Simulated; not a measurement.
Reference: GaSb (F-43m), r2SCAN with spin-orbit coupling, rigid bands (plane waves, PAW); axes and stresses refer to this cell.

```yaml
crystal:
  lattice:
    - [0.00000, 3.05585, 3.05585]
    - [3.05585, 0.00000, 3.05585]
    - [3.05585, 3.05585, 0.00000]
  atoms:
    - { symbol: Ga, position: [0.00000, 0.00000, 0.00000] }
    - { symbol: Sb, position: [0.25000, 0.25000, 0.25000] }
```

The band gap is 0.28 eV.

Task: After one change the values are band gap 0.38 eV. What was changed between the two runs?
(A) uniaxial stress along [111] of 0.9 GPa (compression positive)
(B) uniaxial stress along [110] of 2.7 GPa (compression positive)
(C) biaxial stress in (001) of 0.9 GPa (compression positive)
(D) biaxial stress in (001) of 2.7 GPa (compression positive)

Result: D, biaxial stress in (001) of 2.7 GPa (compression positive)

 Stresses and pressures are the targets of the relaxation.  The structure type is held under load, also where the real crystal would transform.
